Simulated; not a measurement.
Surface dipole of N on the unreconstructed (100) surface of rock-salt TiN (top plane N + Ti) against coverage, at the site 'hollow N-N-Ti-Ti', the lowest in the largest cell among the sites where it stayed whole and in place in three cells or more (slabs this thin don't tell apart sites within some 0.05 eV). Symmetry holds N over the hollow, so that it could relax only along the normal, and the site may be a saddle rather than a minimum. Each cell holds one N; the change of the work function counts from the clean slab in the same cell, the adsorption energy from ½ N2(g) (no zero-point or thermal terms).

Method: PBE (plane waves to 420 eV, PAW).

Slabs of 4 planes (6.5 Å), the lower half held, dipole-corrected, Fermi-Dirac smearing 0.1 eV, no spin polarisation, no spin-orbit coupling.

```json
[
 {"area an adsorbate A (Å²)": "81.2", "k-mesh": "4x4", "Δφ (eV)": "0.89", "E_ads (eV)": "1.53", "height (Å)": "1.49", "moment of the cell (μB)": "no spin"},
 {"area an adsorbate A (Å²)": "36.1", "k-mesh": "5x5", "Δφ (eV)": "1.91", "E_ads (eV)": "1.66", "height (Å)": "1.40", "moment of the cell (μB)": "no spin"},
 {"area an adsorbate A (Å²)": "9.0", "k-mesh": "10x10", "Δφ (eV)": "4.86", "E_ads (eV)": "2.79", "height (Å)": "1.18", "moment of the cell (μB)": "no spin"}
]
```

Work out the dipole that each adsorbate adds along the outward normal, from the Helmholtz relation, and say how it changes with coverage.

A sheet of dipoles p at n = 1/A per area shifts the vacuum level, Δφ = −e n p/ε₀, so p = −ε₀ A Δφ/e with ε₀ = 0.005526 e/(V·Å) and 1 e·Å = 4.803 D. A = 81.2 Å²: p = -0.399 e·Å = -1.92 D. A = 36.1 Å²: p = -0.381 e·Å = -1.83 D. A = 9.0 Å²: p = -0.242 e·Å = -1.16 D. The dipole points into the surface at the lowest coverage (positive end inward, raising the work function) and keeps 61 % of that size in the densest layer.

Depolarisation. In Topping's model the dipoles weaken each other as p = p₀/(1 + κ α n^(3/2)), with κ near 9 for a square net and 11 × (√3/2)^(3/2) ≈ 8.9 for a triangular one, so 1/p is a line in n^(3/2). The least-squares line through the cells n × n (rows such as 2 × 1 have another κ) gives p₀ = -1.98 D and α = 2.1 Å³ (κ = 9); it meets the rows within 1 %, with 3 points for two parameters, which is no strong test.

Binding. From the thinnest to the densest layer E_ads moves by 1.26 eV: binding is weaker in the densest layer. The slabs are thin and the meshes differ from cell to cell, which leaves some hundredths of an eV open.
